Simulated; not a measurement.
A structure of (Ru,W) alloy cell RuW (hexagonal close-packed start) off equilibrium:

```yaml
crystal:
  lattice:
    - [0.00000, -4.93126, -4.49820]
    - [0.00000, 4.93126, -4.49820]
    - [5.41180, 0.00000, 4.49820]
  atoms:
    - { symbol: Ru, position: [0.58211, 0.42057, 0.25268] }
    - { symbol: W, position: [0.19275, 0.56015, 0.00290] }
    - { symbol: W, position: [0.69275, 0.06015, 0.00290] }
    - { symbol: W, position: [0.31485, 0.18225, 0.74710] }
    - { symbol: Ru, position: [0.45443, 0.79289, 0.49732] }
    - { symbol: Ru, position: [0.95443, 0.29289, 0.49732] }
    - { symbol: Ru, position: [0.08211, 0.92057, 0.25268] }
    - { symbol: W, position: [0.81485, 0.68225, 0.74710] }
    - { symbol: W, position: [0.56015, 0.19275, 0.50290] }
    - { symbol: W, position: [0.18225, 0.31485, 0.24710] }
    - { symbol: W, position: [0.68225, 0.81485, 0.24710] }
    - { symbol: Ru, position: [0.29289, 0.95443, 0.99732] }
    - { symbol: Ru, position: [0.42057, 0.58211, 0.75268] }
    - { symbol: Ru, position: [0.92057, 0.08211, 0.75268] }
    - { symbol: W, position: [0.06015, 0.69275, 0.50290] }
    - { symbol: Ru, position: [0.79289, 0.45443, 0.99732] }
```

These are PBE (plane waves to 420 eV, PAW) values and carry that method's errors. Spin–orbit coupling is left out; the runs are not spin-polarised. Its k-point mesh 6×6×6, Fermi–Dirac width 0.05 eV.

Question: What forces act on the atoms (eV/Å, in the order given), and what is the pressure?

Answer: 
```json
[
 {"atom": "Ru1", "Fx": "0.151", "Fy": "0.038", "Fz": "0.000"},
 {"atom": "W2", "Fx": "0.438", "Fy": "-0.169", "Fz": "0.000"},
 {"atom": "W3", "Fx": "0.438", "Fy": "-0.169", "Fz": "0.000"},
 {"atom": "W4", "Fx": "-0.438", "Fy": "-0.169", "Fz": "0.000"},
 {"atom": "Ru5", "Fx": "-0.151", "Fy": "0.038", "Fz": "0.000"},
 {"atom": "Ru6", "Fx": "-0.151", "Fy": "0.038", "Fz": "0.000"},
 {"atom": "Ru7", "Fx": "0.151", "Fy": "0.038", "Fz": "0.000"},
 {"atom": "W8", "Fx": "-0.438", "Fy": "-0.169", "Fz": "0.000"},
 {"atom": "W9", "Fx": "0.438", "Fy": "0.169", "Fz": "0.000"},
 {"atom": "W10", "Fx": "-0.438", "Fy": "0.169", "Fz": "0.000"},
 {"atom": "W11", "Fx": "-0.438", "Fy": "0.169", "Fz": "0.000"},
 {"atom": "Ru12", "Fx": "-0.151", "Fy": "-0.038", "Fz": "0.000"},
 {"atom": "Ru13", "Fx": "0.151", "Fy": "-0.038", "Fz": "0.000"},
 {"atom": "Ru14", "Fx": "0.151", "Fy": "-0.038", "Fz": "0.000"},
 {"atom": "W15", "Fx": "0.438", "Fy": "0.169", "Fz": "0.000"},
 {"atom": "Ru16", "Fx": "-0.151", "Fy": "-0.038", "Fz": "0.000"}
]
```

Pressure: 0.28 GPa.
